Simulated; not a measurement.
## rock-salt TaN (0 0 1) on alpha cristobalite (0 0 1), half a monolayer of O at both interfaces (film strained to the substrate, started from cuts of the bulks and a machine-learned relaxation; slabs Si16O32 and N30Ta30O2, which can lie off the formulas)

A periodic stack without vacuum, rock-salt TaN (0 0 1) on alpha cristobalite (0 0 1), half a monolayer of O at both interfaces (film strained to the substrate, started from cuts of the bulks and a machine-learned relaxation; slabs Si16O32 and N30Ta30O2, which can lie off the formulas): substrate slab Si16O32, film N30Ta30O2, surface cells [[-1, 1], [-1, -1]] and [[-3, -1], [-1, -2]], film strained by +2.9 and +2.9 %, outermost planes O/O and NTa/NTa as cut, which need not be the usual terminations and can put a slab off its formula.

The start was prepared with a machine-learned potential, and the result is one local minimum, with the in-plane cell held and forces under 0.04 eV/Å; the film can end far from its bulk form.

These are PBE (plane waves to 420 eV, PAW) values and carry that method's errors. No spin–orbit coupling; the runs are not spin-polarised; PBE gaps are too small against experiment. Its k-point mesh 4×4×1, Fermi–Dirac width 0.05 eV.

The interface area comes out as 51.7 Å². The period comes out as 28.70 Å, the heights between the nearest atoms of the two slabs at the two interfaces comes out as 0.03 and 0.00 Å (the added O counts as film and lies level with the substrate's outermost O, so these are not the spacings between Ta and O planes, and the added O's own bonds to Ta are not among the contacts given here) and the Si–Ta contacts across the interfaces within 1.22 times the sum of covalent radii is 8, mean 3.14 Å. The O–Ta contacts across the interfaces within 1.22 times the sum of covalent radii is 4, mean 1.92 Å and the O–Si contacts across the interfaces within 1.22 times the sum of covalent radii comes out as 2, mean 1.65 Å.

```xyz
110
Lattice="7.1847 0.0013 -0.2396 0.0024 7.1876 0.1157 -0.6964 3.7725 28.7995" Properties=species:S:1:pos:R:3 pbc="T T T"
Si     1.8935     7.2291     4.4378
Si     5.2100     3.7283     4.3405
Si     5.5517     7.4006     0.5570
Si     1.2257     3.6303     1.1124
Si     3.5316     5.4963     2.3061
Si     6.9085     1.7712     2.7564
Si     3.5260     1.9614     6.1917
Si     7.3213     5.3249     5.9585
O      2.5161     8.5369     5.1811
O      6.2966     4.8533     4.7833
O      2.9892     6.5678     3.4149
O      6.0203     2.3712     3.9673
O      4.5445     6.1886     1.1968
O      0.7594     2.9365     2.4998
O      4.3353     4.3020     3.0814
O      0.5860     0.4874     3.4672
O      2.0708     2.5863     0.1767
O      7.1424     6.8445     0.1097
O      4.2377     3.2970     5.5723
O      1.3723     6.1673     5.5533
O      4.5277     7.9275     6.6972
O      0.8314     4.0711     6.9622
O      2.2430     4.8806     1.4587
O      5.8418     1.2863     1.6404
Si     1.6306     7.5788    11.7198
Si     5.3040     3.6091    11.2997
Si     5.5402     7.2527     7.7764
Si     1.8668     3.6678     8.1537
Si     3.5618     5.7841     9.8358
Si     7.0180     2.0151     9.4627
Si     3.6207     9.0978    13.5313
Si     7.3677     5.1793    13.0258
O      2.3077     8.8544    12.5065
O      6.6811     4.3204    11.8324
O      2.6482     6.8662    10.6505
O      5.6917     2.8334     9.9255
O      4.7372     6.5961     9.0383
O      1.0465     3.0495     9.4077
O      4.1879     4.7458    10.9394
O      0.3138     8.1531    10.9580
O      2.8078     2.4761     7.5579
O      6.4330     6.1238     7.0448
O      4.7800     2.4841    12.3658
O      1.0388     6.4540    12.7463
O      3.5448     7.4543    14.1088
O      1.2377     4.2501    14.1290
O      2.6958     4.9584     8.7147
O      6.5988     1.2026     8.1280
N      6.2326     5.5671    18.1108
N      3.2343     6.9593    18.1943
N      4.5030     2.4882    18.1285
N      1.7010     4.1213    18.2109
N      0.0957     8.5615    18.4436
N      5.3130     7.7183    16.1484
N      2.2899     9.1777    16.2122
N      3.7619     4.8667    15.6586
N      1.0261     6.3204    16.1915
N     -0.6156     3.3383    16.1920
N      6.4077     5.4844    22.4988
N      3.3558     7.1302    22.6777
N      4.7715     9.8555    22.5572
N      1.9715     4.2073    22.6099
N      0.3891     8.2468    22.6544
N      5.5004     7.8352    20.4582
N      2.7836     9.0358    20.5478
N      3.7832     4.7564    20.2181
N      1.1009     6.2155    20.5465
N     -0.3128     3.4595    20.5627
N      6.4074     5.5111    26.7769
N      3.5783     7.0259    27.0908
N      4.9373     9.7631    26.8663
N      2.0444     4.0801    27.1266
N      0.7315     8.5432    26.9941
N      5.7910     7.6977    24.8753
N      2.9234     9.0122    24.8357
N      4.1592     4.5880    24.5903
N      1.3479     6.2707    24.9058
N     -0.1353     3.5371    24.9599
Ta     5.3214     7.4817    18.2747
Ta     2.3236     9.0899    18.3770
Ta     3.9076     4.7560    18.0130
Ta     1.1099     6.5169    18.3446
Ta    -0.6806     3.4937    18.3430
Ta     5.8204     5.4869    15.9207
Ta     3.2715     6.9027    15.8966
Ta     4.3919     2.8467    15.9594
Ta     1.7425     4.2460    15.9939
Ta     0.3113     8.3505    16.4206
Ta     5.4468     7.5831    22.6351
Ta     2.4633     9.2085    22.6720
Ta     4.1508     4.9041    22.4260
Ta     1.3883     6.3012    22.6960
Ta    -0.1850     3.2620    22.7612
Ta     5.9759     5.5411    20.3538
Ta     3.3788     6.8816    20.4724
Ta     4.7961    10.0382    20.4125
Ta     1.7652     3.8410    20.4060
Ta     0.5180     8.4493    20.5216
Ta     5.6171     7.4684    27.0419
Ta     2.7569     9.3245    26.8856
Ta     4.1876     4.8018    26.8333
Ta     1.6556     6.1003    27.0920
Ta    -0.2333    10.4845    27.3058
Ta     6.0800     5.5940    24.6624
Ta     3.5823     6.8347    24.8566
Ta     5.0854     9.7172    24.7218
Ta     1.9981     4.0074    24.8681
Ta     0.6907     8.5937    24.8416
O     -1.0241     5.6687    14.2623
O     -0.8769     7.7136    29.0747
```
